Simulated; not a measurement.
**Alloy series in BAs**

Consider BAs in the zinc blende structure (space group F-43m, No. 216; a = 4.784 Å).

The other end (x = 1) is BN in the zinc blende structure (space group F-43m, No. 216): 5.88 Å³/atom, gap 5.00 eV.

N replaces a fraction x of As; each row is one arrangement (x, atoms in the cell, starting space group or random), fully relaxed.

Levels (PAW): r2SCAN (500 eV, scalar-relativistic without spin-orbit coupling); HSE06 (420 eV, no spin-orbit coupling).

```tsv
N fraction x	band gap, r2SCAN (eV)	band gap, HSE06 (eV)
0	1.38	1.83
0.25 (Cm, 8 atoms)	0.17	0.72
0.333 (Imm2, 6 atoms)	?	?
0.5 (Cm, 8 atoms)	0.36	0.90
0.667 (I-4m2, 6 atoms)	1.19	1.70
1	5.00	5.79
```

Problem. Fit E_g(x) = (1 − x) E_g(0) + x E_g(1) − b x(1 − x) with the ends held to the rows shown and predict the withheld row.

Solution. Least squares on the printed values gives 

- r2SCAN: b = 11.45 eV, against 2.59 eV from the straight line alone (largest residual 0.06 eV); this predicts 0.04 eV, and the run gives 0.36 eV, 0.32 higher
- HSE06: b = 11.82 eV, against 3.15 eV from the straight line alone (largest residual 0.15 eV); this predicts 0.52 eV, and the run gives 0.90 eV, 0.38 higher.

Single points use the geometry relaxed with r2SCAN. HSE06 gaps are upper bounds (no full band path). Each cell is one ordered arrangement of few atoms, which overstates ordering effects compared with a random alloy. Whether these cells are dynamically stable was not tested. A zero or small gap of B4As3N can be the functional's error rather than a property of the material.
